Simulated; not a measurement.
Consider this model of amorphous C48B12.

```yaml
crystal:
  lattice:
    - [8.23498, 0.00000, 0.00000]
    - [0.00000, 8.23498, 0.00000]
    - [0.00000, 0.00000, 8.23498]
  atoms:
    - { symbol: C, position: [0.14579, 0.70548, 0.89702] }
    - { symbol: C, position: [0.39207, 0.48432, 0.54423] }
    - { symbol: C, position: [0.71169, 0.60589, 0.21217] }
    - { symbol: C, position: [0.81800, 0.83038, 0.42762] }
    - { symbol: C, position: [0.30005, 0.56231, 0.08758] }
    - { symbol: C, position: [0.69707, 0.15318, 0.93840] }
    - { symbol: C, position: [0.96197, 0.07540, 0.58970] }
    - { symbol: C, position: [0.72394, 0.92380, 0.67448] }
    - { symbol: C, position: [0.40396, 0.71077, 0.12091] }
    - { symbol: C, position: [0.13852, 0.22290, 0.14438] }
    - { symbol: C, position: [0.66968, 0.31095, 0.39621] }
    - { symbol: C, position: [0.86000, 0.97569, 0.33391] }
    - { symbol: C, position: [0.53552, 0.58805, 0.81234] }
    - { symbol: C, position: [0.35061, 0.16299, 0.73748] }
    - { symbol: C, position: [0.61682, 0.28540, 0.86637] }
    - { symbol: C, position: [0.02864, 0.74968, 0.77284] }
    - { symbol: C, position: [0.05231, 0.96171, 0.96750] }
    - { symbol: C, position: [0.16935, 0.84292, 0.00642] }
    - { symbol: C, position: [0.98456, 0.34963, 0.57151] }
    - { symbol: C, position: [0.04244, 0.48555, 0.65500] }
    - { symbol: C, position: [0.66102, 0.90651, 0.08849] }
    - { symbol: C, position: [0.90764, 0.10467, 0.42743] }
    - { symbol: C, position: [0.52122, 0.75268, 0.55378] }
    - { symbol: C, position: [0.48625, 0.02888, 0.34768] }
    - { symbol: C, position: [0.40039, 0.27519, 0.29251] }
    - { symbol: C, position: [0.97352, 0.90204, 0.82572] }
    - { symbol: C, position: [0.19889, 0.24108, 0.73611] }
    - { symbol: C, position: [0.63502, 0.98571, 0.94156] }
    - { symbol: C, position: [0.47002, 0.28412, 0.77772] }
    - { symbol: C, position: [0.98495, 0.64855, 0.63143] }
    - { symbol: C, position: [0.21335, 0.55444, 0.92737] }
    - { symbol: C, position: [0.52959, 0.73813, 0.74367] }
    - { symbol: C, position: [0.31067, 0.85206, 0.10791] }
    - { symbol: C, position: [0.71650, 0.47660, 0.08831] }
    - { symbol: C, position: [0.66761, 0.86124, 0.52144] }
    - { symbol: C, position: [0.90719, 0.68862, 0.47996] }
    - { symbol: C, position: [0.58280, 0.91270, 0.78765] }
    - { symbol: C, position: [0.54759, 0.20200, 0.35239] }
    - { symbol: C, position: [0.23652, 0.48732, 0.22276] }
    - { symbol: C, position: [0.87851, 0.97931, 0.70250] }
    - { symbol: C, position: [0.93661, 0.41300, 0.25640] }
    - { symbol: C, position: [0.82197, 0.35051, 0.13169] }
    - { symbol: C, position: [0.30031, 0.17806, 0.18962] }
    - { symbol: C, position: [0.50230, 0.59375, 0.46945] }
    - { symbol: C, position: [0.06158, 0.20634, 0.63655] }
    - { symbol: C, position: [0.49296, 0.93924, 0.50020] }
    - { symbol: C, position: [0.82232, 0.18443, 0.06541] }
    - { symbol: C, position: [0.09908, 0.37642, 0.20584] }
    - { symbol: B, position: [0.86777, 0.29487, 0.42243] }
    - { symbol: B, position: [0.59119, 0.74014, 0.14879] }
    - { symbol: B, position: [0.45202, 0.01776, 0.67451] }
    - { symbol: B, position: [0.00956, 0.11863, 0.05722] }
    - { symbol: B, position: [0.17403, 0.42903, 0.78565] }
    - { symbol: B, position: [0.42724, 0.45884, 0.72117] }
    - { symbol: B, position: [0.86552, 0.58370, 0.32427] }
    - { symbol: B, position: [0.37128, 0.00653, 0.19610] }
    - { symbol: B, position: [0.78447, 0.01780, 0.17385] }
    - { symbol: B, position: [0.62701, 0.49963, 0.36704] }
    - { symbol: B, position: [0.34604, 0.44232, 0.36998] }
    - { symbol: B, position: [0.62996, 0.46680, 0.92826] }
```

Method: PBE, scalar-relativistic without spin-orbit coupling (plane waves to 420 eV, PAW). Neutral PBE cell, which sets pressure and energy at the relaxed geometry: sampling: a 2×2×2 Γ-centred mesh; Fermi-Dirac width 0.05 eV; no spin polarisation.

Preparation: random packing, a CHGNet melt and quench, and a DFT relaxation. The hot cell started wider than the set density and was brought back towards it in steps. It is the lowest in DFT energy of 2 quenches. It is a model cell: composition and starting density were chosen by hand, and all elements were melted together. No dispersion term was used. Its density started from a set value of 2.10 and ended at 2.10 g/cm³. The quench (nominally 990 K/ps over its main leg) was far faster than any real one, so the model tends to hold more defects than a real film. A cell of this size samples the disorder only roughly. The volume was held where the preparation left it.

Question: Give the pressure and the spacing of the highest filled and lowest empty levels.

Answer: 
| Quantity | Value |
|---|---|
| Pressure on a 2×2×2 Γ-centred mesh | 2.32 GPa |
| Largest force and stress component on that mesh (the relaxation ran on one k-point at (1/4, 1/4, 1/4)) | 0.34 eV/Å and 3.8 GPa |
| Gap on a 2×2×2 Γ-centred mesh (PBE) | within the smearing (under twice its width) |

Question: At PBE and the zone centre, how localised are the states just below and above the Fermi level (participation number: the atoms over which a state spreads)?

Answer: The highest filled state is spread over 33.5 atoms' worth, largest on C25, with weights by element (charge in smoothed Voronoi cells) C 0.80, B 0.20. The lowest empty state is spread over 32.3 atoms' worth, largest on C4, with weights by element (charge in smoothed Voronoi cells) C 0.81, B 0.19.

On the 2×2×2 mesh the levels at the Fermi energy are partly filled, while the run at the zone centre alone has a gap of 0.42 eV. A closed spacing in one fast-quenched cell at PBE doesn't show the material to be a metal.

Neighbours within C-C 1.74 Å, C-B 1.86 Å, B-B 2.02 Å count as bonded.
